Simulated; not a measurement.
Consider NaI in the rock salt structure (space group Fm-3m, No. 225; a = 6.5281 Å). Axes: x, y, z lie along the cube axes.

Method: PBE, spin-orbit coupling left out.

Before the change:

Volume per atom: 34.78 Å³
Band gap: 3.58 eV

One thing is altered: compressive biaxial strain of 2.00 % in the plane normal to [001], as in epitaxy on a mismatched substrate; the out-of-plane cell vector and the atoms relax.

What does the calculation give for the volume per atom, band gap and in-plane stress after the change?

The volume per atom shrinks by 0.994 Å³, from 34.78 Å³ to 33.78 Å³; the band gap rises by 0.056 eV to 3.63 eV; the mean in-plane stress (compression positive) amounts to +0.8 GPa.

With I present, leaving out spin-orbit coupling can change the band edges. Whether these cells are dynamically stable was not tested.
